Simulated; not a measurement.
## A computed series for Al2Cu: response to strain

The parent structure is Al2Cu (space group I4/mcm, No. 140; a = 6.060 Å, c = 4.875 Å). Axes: x, y, z lie along a, b, c of the conventional cell.

Strains are applied to the cell and any free atomic positions relax; under biaxial strain the out-of-plane vector relaxes too.

All numbers come from an electronic-structure code, PBE, PAW, cutoff 420 eV, without spin-orbit coupling.

Notes on the quantities. pressure: mean of the normal stresses, compression positive; energy relative to the base: free energy F.

```tsv
case	shortest interatomic distance	pressure	energy relative to the base
base	2.437 Å	0.0 GPa	0 meV/atom
biaxial strain −0.88 %, plane normal [001], relaxed out of plane	2.457 Å	1.1 GPa	+1.5 meV/atom
biaxial strain +0.91 %, plane normal [001], relaxed out of plane	2.419 Å	-1.1 GPa	+1.5 meV/atom
isotropic strain −1.86 %	2.392 Å	6.4 GPa	+15 meV/atom
isotropic strain +0.99 %	2.461 Å	-2.8 GPa	+4.0 meV/atom
uniaxial strain ε_xx = −3.76 %	2.437 Å	4.2 GPa	+11 meV/atom
uniaxial strain ε_yy = +3.96 %	2.437 Å	-3.5 GPa	+12 meV/atom
tensor shear ε_xz = +3.27 %	2.439 Å	0.2 GPa	+6.1 meV/atom
tensor shear ε_xz = −1.42 %	2.438 Å	0.0 GPa	+1.3 meV/atom
```

A biaxial case was relaxed in a doubled cell and then solved in the primitive one. Without a gap, meshes like the base's 12×12×12 leave anisotropic stresses uncertain by several tenths of a GPa, and small strain energies with them. No phonon test of stability was made. The final runs are not spin-polarised.
